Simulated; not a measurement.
An input (Kohn–Sham DFT with the r2SCAN functional, run with PAW and 500 eV plane waves, no SOC, earlier PAW set):

Input:
```yaml
crystal:
  lattice:
    - [1.7635627794, -6.7616977695, 0]
    - [1.7635627794, 6.7616977695, 0]
    - [0, 0, 3.5656158409]
  atoms:
    - { symbol: Si, position: [0.9417116064, 0.0582883936, 0.75] }
    - { symbol: Si, position: [0.0582883936, 0.9417116064, 0.25] }
    - { symbol: Si, position: [0.2502836831, 0.7497163169, 0.75] }
    - { symbol: Si, position: [0.7497163169, 0.2502836831, 0.25] }
    - { symbol: Ti, position: [0.6032165114, 0.3967834886, 0.75] }
    - { symbol: Ti, position: [0.3967834886, 0.6032165114, 0.25] }
basis: { ecutwfc: 500, ecutrho_ratio: 4, xc_grid: 4, fft_grid_basis: typed }
kpoints: { mp_grid: { grid: [14, 14, 13] } }
hamiltonian:
  xc: r2scan
  dispersion: none
  pseudopotentials: { paw: { folder: ./paw }, kind: paw }
scf: { occupations: { method: fermi_dirac, width: 0.05 } }
relax: { f_tol: 0.005, max_steps: 50, cell: { stress_tol: 0.01, sigma_target: [0, 0, -5, 0, 0, 0] } }
output: { forces: true, stress: true }
checkpoint: { write: state.ck, write_every: 1000 }
```

Problem. Which symmetry and how many k-points will the program report, and about how many plane waves at Γ?

Solution. Space group Cmcm (ITA 63) with 8 operations, k-points 399 of 2548, and 2175 plane waves at Γ.

Load acts through the strain it causes; cell and atoms are relaxed under it. sigma_target is in GPa, compression positive, in the order xx, yy, zz, yz, xz, xy. Stability under load was not tested beyond the relaxation. All final runs are without spin polarisation. The starting cell is the relaxed, unloaded cell of TiSi2 in its metastable C49 phase (space group Cmcm, No. 63). The load is uniaxial stress, 5 GPa tension along z.
